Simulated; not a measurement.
Start of a relaxation of a one-dimensional Li body, 25 atoms a period:

```xyz
25
Lattice="21.5000 0.0000 0.0000 0.0000 21.5000 0.0000 0.0000 0.0000 3.4900" Properties=species:S:1:pos:R:3 pbc="T T T"
Li     5.5150     5.5150     1.7450
Li     5.5150     9.0050     1.7450
Li     5.5150    12.4950     1.7450
Li     5.5150    15.9850     1.7450
Li     9.0050     5.5150     1.7450
Li     7.2600     7.2600     0.0000
Li     9.0050     9.0050     1.7450
Li     7.2600    10.7500     0.0000
Li     9.0050    12.4950     1.7450
Li     7.2600    14.2400     0.0000
Li     9.0050    15.9850     1.7450
Li    12.4950     5.5150     1.7450
Li    10.7500     7.2600     0.0000
Li    12.4950     9.0050     1.7450
Li    10.7500    10.7500     0.0000
Li    12.4950    12.4950     1.7450
Li    10.7500    14.2400     0.0000
Li    12.4950    15.9850     1.7450
Li    15.9850     5.5150     1.7450
Li    14.2400     7.2600     0.0000
Li    15.9850     9.0050     1.7450
Li    14.2400    10.7500     0.0000
Li    15.9850    12.4950     1.7450
Li    14.2400    14.2400     0.0000
Li    15.9850    15.9850     1.7450
```

Calculation: PBE (plane waves to 420 eV, PAW). Mesh 1×1×18. No spin polarisation. One-dimensional cell, images about 11 Å apart. A hypothetical model. The relaxation keeps the start's symmetry (P4/mmm) and its one-period cell, so distortions that break either are not tested. Fermi–Dirac width 0.05 eV. Atoms and the period are free.

Q: What does it relax into, and how much energy is released?

A: The free energy falls by 0.569 eV a period.

```xyz
25
Lattice="21.5000 0.0000 0.0000 0.0000 21.5000 0.0000 0.0000 0.0000 3.1710" Properties=species:S:1:pos:R:3 pbc="T T T"
Li     5.7965     5.7965     1.5855
Li     5.4052     9.0023     1.5855
Li     5.4052    12.4977     1.5855
Li     5.7965    15.7035     1.5855
Li     9.0023     5.4052     1.5855
Li     7.4832     7.4832     0.0000
Li     9.1236     9.1236     1.5855
Li     7.2526    10.7500     0.0000
Li     9.1236    12.3764     1.5855
Li     7.4832    14.0168     0.0000
Li     9.0023    16.0948     1.5855
Li    12.4977     5.4052     1.5855
Li    10.7500     7.2526     0.0000
Li    12.3764     9.1236     1.5855
Li    10.7500    10.7500     0.0000
Li    12.3764    12.3764     1.5855
Li    10.7500    14.2474     0.0000
Li    12.4977    16.0948     1.5855
Li    15.7035     5.7965     1.5855
Li    14.0168     7.4832     0.0000
Li    16.0948     9.0023     1.5855
Li    14.2474    10.7500     0.0000
Li    16.0948    12.4977     1.5855
Li    14.0168    14.0168     0.0000
Li    15.7035    15.7035     1.5855
```
